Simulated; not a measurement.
Input and output of a self-consistent single point for K (Im-3m, 1 atom in the cell) (unnamed code).

Method: PBE-D3BJ-ATM, PAW files (plane waves; the unnamed code).

```yaml
crystal:
  lattice:
    - [-2.68084, 2.68084, 2.68084]
    - [2.68084, -2.68084, 2.68084]
    - [2.68084, 2.68084, -2.68084]
  atoms:
    - { symbol: K, position: [0.00000, 0.00000, 0.00000] }
```

Reference input (self-consistent single point, DFT, PBE, plane waves, PAW files): basis.ecutwfc = 420 eV; kpoints.mp_grid.grid = 12 12 12; hamiltonian.xc = pbe; hamiltonian.pseudopotentials = {kind: paw} (the program's default PAW files); scf.occupations.method = fermi_dirac; scf.occupations.width = 0.1 eV. This run's input differs from it in these lines:

```diff
@@ -15,2 +15,3 @@
   xc: pbe
+  dispersion: d3bjatm
   pseudopotentials:
```

Output (repeated stretches shortened):

```
SCF iter   1: F=—  HF=-1537.901403 eV  |F-HF|=—  |Δ(HF+E_count)|=         —  Δρ=3.37e-4  dr2=4.63e-5  ethr=1.77e-3  ⟨swp⟩=5.2  Hψ=4711  notcnv=0
all-band conjugate gradients solve this SCF's bands
preconditioner: auto → Kerker (q_TF=auto, 1.907 Å⁻¹)
SCF iter   2: F=—  HF=-1537.901240 eV  |F-HF|=—  |Δ(HF+E_count)|=   1.63e-4  Δρ=2.55e-4  dr2=5.08e-5  ethr=5.14e-7  ⟨swp⟩=2.2  Hψ=1584  notcnv=0
SCF iter   3: F=—  HF=-1537.901325 eV  |F-HF|=—  |Δ(HF+E_count)|=   8.52e-5  Δρ=9.52e-5  dr2=8.57e-6  ethr=5.14e-7  ⟨swp⟩=2.1  Hψ=926  notcnv=0
SCF iter   4: F=—  HF=-1537.901348 eV  |F-HF|=—  |Δ(HF+E_count)|=   2.25e-5  Δρ=4.21e-5  dr2=1.05e-6  ethr=9.52e-8  ⟨swp⟩=2.0  Hψ=932  notcnv=0
SCF iter   5: F=—  HF=-1537.901348 eV  |F-HF|=—  |Δ(HF+E_count)|=   4.26e-7  Δρ=1.60e-5  dr2=1.61e-7  ethr=1.17e-8  ⟨swp⟩=1.6  Hψ=688  notcnv=0
SCF iter   6: F=-1537.901348 eV  HF=-1537.901348 eV  |F-HF|=3.50e-11  |Δ(HF+E_count)|=   2.46e-8  Δρ=1.84e-6  dr2=2.77e-9  ethr=1.11e-9  ⟨swp⟩=4.3  Hψ=2701  notcnv=0
SCF 1 converged in 6 iterations: F = -1537.901348 eV  dr2 = 2.77e-9
Free energy (F): -1537.901348 eV
Internal energy: -1537.874705 eV  (E = F + TS)
E sigma→0 (E₀):  -1537.888027 eV
Entropy (-TS):   -0.026643 eV (-26.643 meV/atom)
Fermi energy:    1.572872 eV
--- Forces (eV/Å), atoms counted from 1 ---
  atom   1  K     -0.00000000     0.00000000     0.00000000
--- Stress (GPa, compression-positive) ---
       -0.361023      -0.000000      -0.000000
       -0.000000      -0.361023      -0.000000
       -0.000000      -0.000000      -0.361023
  P = ⅓ Tr σ = -0.3610 GPa (-3.610 kbar)
  The stress holds the Pulay correction. Without it, at fixed plane waves, as pw.x and ABINIT print it: P = -0.3613 GPa
```

The run converged in 6 iterations. Against the reference run the pressure goes from -0.13 to -0.36 GPa.

The starting cell comes from a database of computed structures (which also holds hypothetical and non-ambient phases and stackings), without a prior relaxation at this level. Its lattice was rescaled by a random factor within 2.5 % of one. The unnamed code's pressure includes its estimate of the finite-basis (Pulay) stress.

Keys are those of the unnamed code.
